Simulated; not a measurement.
**S on the 1x1 (111) surface of fcc Ag, one in a 2x1 cell, started at the site 'hollow Ag-Ag-Ag over Ag at depth 4.7 Å'**

Method: PBE (plane waves to 420 eV, PAW).

Slab: 9 atoms, 7.1 Å thick at the start under the adsorbate (thin: gaps and levels are the slab's own); k 6x12x1, smearing 0.1 eV, dipole-corrected; 4 atoms held, the rest relaxed; start symmetry kept, larger cells not searched; spin-polarised, no spin-orbit, no U, no dispersion correction. The starting moment vanished. At the end it is bonded to 3 Ag. In PBE it is, or lies within 0.03 eV of, the lowest of the starts that converged.

```json
{
 "adsorption energy against ⅛ S8(g)": "-0.029 eV",
 "work_function_of_the_top_face": "5.86 eV",
 "change_of_the_work_function": "1.42 eV",
 "change_of_the_step_from_the_bottom_to_the_top_vacuum_level_against_the_clean_slab": "1.41 eV",
 "energy_released_by_relaxation": "0.052 eV",
 "height of the binding atom over the mean of the host atoms within 0.3 Å of the top one": "1.823 Å",
 "magnetic_moment_of_the_cell": "0.00 μB",
 "nearest_host_atoms_of_the_binding_atom": "one Ag at 2.46 Å, two Ag at 2.54 Å",
 "largest_move_of_a_host_atom": "0.10 Å",
 "cost": "very roughly 8 core-minutes"
}
```

A negative adsorption energy means that the adsorbate is more stable on the surface than in its reference.
